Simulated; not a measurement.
System: BaMg₂Sb₂ (P-3m1, No. 164, 5 atoms in the cell; start mp-9567). Method: G0W0@PBEsol (hard PAW, contour deformation, complete-basis limit).

Run with largest k mesh 6×6×4 (not extrapolated in the mesh).

Cell (relaxed with PBEsol):

```cif
data_BaMg2Sb2
_chemical_formula_sum 'Ba1 Mg2 Sb2'
_space_group_name_H-M_alt 'P 1'
_space_group_IT_number 1
_cell_length_a 4.75962
_cell_length_b 4.75962
_cell_length_c 8.05255
_cell_angle_alpha 90.000
_cell_angle_beta 90.000
_cell_angle_gamma 120.000
loop_
_space_group_symop_operation_xyz
  'x, y, z'
loop_
_atom_site_label
_atom_site_type_symbol
_atom_site_fract_x
_atom_site_fract_y
_atom_site_fract_z
_atom_site_occupancy
Ba1 Ba 0.00000 0.00000 0.00000 1
Mg1 Mg 0.66667 0.33333 0.37540 1
Mg2 Mg 0.33333 0.66667 0.62460 1
Sb1 Sb 0.66667 0.33333 0.73501 1
Sb2 Sb 0.33333 0.66667 0.26499 1
```

Q: What does this level give for the band gap?

A: 
band gap: 1.51 eV

Note: the gap holds a correction of +0.17 eV to the complete basis.

Spin–orbit coupling is not included; with these elements it can move the gap by several tenths of an eV or more.

Computed values are for the static lattice.

Cost on a shared machine: roughly 5 core-hours.

A start named mp-… is a Materials Project structure, which need not be a measured phase.

The program is a code for electronic structure.
